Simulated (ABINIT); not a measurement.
A self-consistent single point of ZrIn3 (I4/mmm, 4 atoms in the cell) with ABINIT

Method of the run: PBEsol, norm-conserving pseudopotentials (PseudoDojo nc-sr-04 PBEsol standard) (plane waves; ABINIT 10.0.3).

The input file:

```
# ZrIn3, PseudoDojo nc-sr-04 PBEsol standard
pp_dirpath "./"
pseudos "Zr.upf, In.upf"
acell 5.8332186166 5.8332186166 5.8332186166 Angstrom
rprim
        -0.3685887914    0.3685887914    0.8533959255
         0.3685887914   -0.3685887914    0.8533959255
         0.3685887914    0.3685887914   -0.8533959255
natom 4
ntypat 2
znucl 40 49
typat 1 2 2 2
xred
         0.0000000000    0.0000000000    0.0000000000
         0.2500000000    0.7500000000    0.5000000000
         0.7500000000    0.2500000000    0.5000000000
         0.5000000000    0.5000000000    0.0000000000
ecut 35
occopt 3
tsmear 0.1 eV
nband 34
kptopt 1
ngkpt 7 7 7
nshiftk 1
shiftk 0 0 0
nstep 100
toldfe 1.0e-09
prtwf 0
prtden 0
```

Output, abridged:

```
 Symmetries : space group I4/m m m (#139); Bravais tI (body-center tetrag.)

 -outvars: echo values of preprocessed input variables --------
            acell      1.1023185659E+01  1.1023185659E+01  1.1023185659E+01 Bohr
             ecut      3.50000000E+01 Hartree
              ixc     -116133
         kptrlatt        7    0    0      0    7    0      0    0    7
          kptrlen      5.68823175E+01
            natom           4
            nband          34
            ngfft          60      60      60
             nkpt          40
            nstep         100
             nsym          16
           ntypat           2
           occopt           3
            rprim     -3.6858879140E-01  3.6858879140E-01  8.5339592550E-01
                       3.6858879140E-01 -3.6858879140E-01  8.5339592550E-01
                       3.6858879140E-01  3.6858879140E-01 -8.5339592550E-01
          spgroup         139
           toldfe      1.00000000E-09 Hartree
           tsmear      3.67493254E-03 Hartree
            typat      1  2  2  2
             xred      0.0000000000E+00  0.0000000000E+00  0.0000000000E+00
                       2.5000000000E-01  7.5000000000E-01  5.0000000000E-01
                       7.5000000000E-01  2.5000000000E-01  5.0000000000E-01
                       5.0000000000E-01  5.0000000000E-01  0.0000000000E+00
            znucl       40.00000   49.00000

== DATASET  1 ==================================================================

 Real(R)+Recip(G) space primitive vectors, cartesian coordinates (Bohr,Bohr^-1):
 R(1)= -4.0630227  4.0630227  9.4071417  G(1)=  0.0000000  0.1230611  0.0531511
 R(2)=  4.0630227 -4.0630227  9.4071417  G(2)=  0.1230611  0.0000000  0.0531511
 R(3)=  4.0630227  4.0630227 -9.4071417  G(3)=  0.1230611  0.1230611  0.0000000
 Unit cell volume ucvol=  6.2117815E+02 bohr^3
 Angles (23,13,12)=  1.36742779E+02  1.36742779E+02  6.28340544E+01 degrees

 getcut: wavevector=  0.0000  0.0000  0.0000  ngfft=  60  60  60
         ecut(hartree)=     35.000   => boxcut(ratio)=   2.04396

12 -116133 2 -1 1604                          pspcod,pspxc,lmax,lloc,mmax
     nproj     2     2     2

12 -116133 2 -1 1940                          pspcod,pspxc,lmax,lloc,mmax
     nproj     2     2     2

   4.81577918E+03                                ecore*ucvol(ha*bohr**3)

_setup2: Arith. and geom. avg. npw (full set) are    6143.554    6143.549

--- !BeginCycle
solver: {iscf: 7, nstep: 100, nline: 4, wfoptalg: 0, }
tolerances: {toldfe: 1.00E-09, }
...

     iter   Etot(hartree)      deltaE(h)  residm     vres2
 ETOT  1  -248.04125592592    -2.480E+02 5.242E-01 8.785E+02
 ETOT  2  -249.46838049058    -1.427E+00 3.940E-02 8.575E+02
 ETOT  3  -249.53001492416    -6.163E-02 1.317E-02 1.695E+01
 ETOT  4  -249.53162576703    -1.611E-03 4.389E-03 6.560E+00
 ETOT  5  -249.53208054770    -4.548E-04 2.171E-03 8.355E-02
 ETOT  6  -249.53208600771    -5.460E-06 2.308E-03 6.841E-04
 ETOT  7  -249.53208608257    -7.487E-08 1.053E-03 4.443E-06
 ETOT  8  -249.53208608394    -1.374E-09 1.208E-03 8.056E-07
 ETOT  9  -249.53208608406    -1.127E-10 5.534E-04 4.057E-08
 ETOT 10  -249.53208608407    -1.484E-11 6.093E-04 3.550E-09

 At SCF step   10, etot is converged :
  for the second time, diff in etot=  1.484E-11 < toldfe=  1.000E-09

 Cartesian components of stress tensor (hartree/bohr^3)
  sigma(1 1)=  1.40801253E-04  sigma(3 2)=  0.00000000E+00
  sigma(2 2)=  1.40801253E-04  sigma(3 1)=  0.00000000E+00
  sigma(3 3)=  1.31831761E-04  sigma(2 1)=  0.00000000E+00

 ----iterations are completed or convergence reached----

 reduced coordinates (array xred) for    4 atoms
       0.000000000000      0.000000000000      0.000000000000
       0.250000000000      0.750000000000      0.500000000000
       0.750000000000      0.250000000000      0.500000000000
       0.500000000000      0.500000000000      0.000000000000
 cartesian forces (eV/Angstrom) at end:
    1      0.00000000000000    -0.00000000000000    -0.00000000000000
    2     -0.00000000000000    -0.00000000000000     0.00000000000000
    3      0.00000000000000     0.00000000000000     0.00000000000000
    4      0.00000000000000    -0.00000000000000    -0.00000000000000
 frms,max,avg= 1.2954126E-28 2.9951732E-28   0.000E+00  0.000E+00  0.000E+00 e/A
 length scales= 11.023185658624 11.023185658624 11.023185658624 bohr
              =  5.833218616600  5.833218616600  5.833218616600 angstroms
 Fermi (or HOMO) energy (hartree) =   0.31093   Average Vxc (hartree)=  -0.42032
 Eigenvalues (hartree) for nkpt=  40  k points:
 kpt#   1, nband= 34, wtk=  0.00292, kpt=  0.0000  0.0000  0.0000 (reduced coord)
  -1.49390   -0.68792   -0.68792   -0.68545   -0.23388   -0.22628   -0.22428   -0.21927
  -0.21927   -0.21728   -0.21728   -0.21652   -0.21527   -0.21403   -0.20831   -0.20715
  -0.20715   -0.20650   -0.19843   -0.03898    0.17504    0.21791    0.26820    0.26820
   0.27064    0.30510    0.36042    0.37877    0.37877    0.42953    0.44159    0.44593
   0.44593    0.48671
      occupation numbers for kpt#   1
   2.00000    2.00000    2.00000    2.00000    2.00000    2.00000    2.00000    2.00000
   2.00000    2.00000    2.00000    2.00000    2.00000    2.00000    2.00000    2.00000
   2.00000    2.00000    2.00000    2.00000    2.00000    2.00000    1.99998    1.99998
   1.99997    1.66004    0.00000    0.00000    0.00000    0.00000    0.00000    0.00000
   0.00000    0.00000
 prteigrs : prtvol=0 or 1, do not print more k-points.

--- !EnergyTerms
comment             : Components of total free energy in Hartree
kinetic             :  1.39596975515707E+02
hartree             :  4.49079400656266E+01
xc                  : -6.94801818915130E+01
Ewald energy        : -1.74684920684352E+02
psp_core            :  7.75265385140301E+00
local_psp           : -1.58774950000075E+02
non_local_psp       : -3.88478325964676E+01
internal            : -2.49530315739672E+02
'-kT*entropy'       : -1.77034440015009E-03
total_energy        : -2.49532086084072E+02
total_energy_eV     : -6.79011337982025E+03
band_energy         : -1.11475208123954E+01
...

-Cartesian components of stress tensor (GPa)         [Pressure= -4.0546E+00 GPa]
- sigma(1 1)=  4.14251520E+00  sigma(3 2)=  0.00000000E+00
- sigma(2 2)=  4.14251520E+00  sigma(3 1)=  0.00000000E+00
- sigma(3 3)=  3.87862366E+00  sigma(2 1)=  0.00000000E+00

 Calculation completed.
```

The run converged in 10 iterations.

The starting cell comes from a database of computed structures (which also holds hypothetical and non-ambient phases and stackings), without a prior relaxation at this level. Its lattice was rescaled by a random factor within 2.5 % of one. With a pressure of about -4 GPa the cell is away from its equilibrium volume at this level.

Cost on one core of a shared machine: roughly 7 min.
